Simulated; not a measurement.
# SiC: tensor shear ε_xz = +1.33 %

The reference is SiC in the wurtzite structure (space group P6_3mc, No. 186; a = 3.092 Å, c = 5.074 Å). Axes: x lies along a and z along c of the hexagonal cell.

Perturbation: a pure shear with ε_xz = ε_zx = 0.0133; the atoms relax in the strained cell.

Method: PBE (PAW, no spin-orbit coupling). k-mesh 12×12×7 (Γ-centred); smearing 0.05 eV (Fermi–Dirac).

| quantity | base | changed | shift |
|---|---|---|---|
| volume per atom | 10.50 Å³ | 10.50 Å³ | 0.00 Å³ |
| space group | P6_3mc (No. 186) | Cc (No. 9) | – |
| shortest interatomic distance | 1.893 Å | 1.886 Å | -0.007 Å |
| energy relative to the base (free energy F) | 0 meV/atom | +3.5 meV/atom | +3.5 meV/atom |
| band gap | 2.31 eV | 2.25 eV | -0.06 eV |
| gap character | – | indirect, Γ → k = (1/3, 1/3, 0) in the run's primitive reciprocal basis | – |
| electron mass | 0.27 mₑ along c, 0.44 mₑ across (at K) | 0.27 mₑ along z, 0.45 mₑ across (off the special points) | – |
| valence-band top at Γ (three highest levels, from the VBM) | 0.00, 0.00, -0.11 eV | 0.00, -0.06, -0.23 eV | – |
| stress (xx, yy, zz, yz, xz, xy; compression positive) | – | (-0.08, 0.06, 0.07, 0.00, -4.01, 0.00) GPa | – |

Effective masses come from finite differences of ±0.01 Å⁻¹. Stability against distortions was not tested. k-point labels follow each cell's own Brillouin zone.
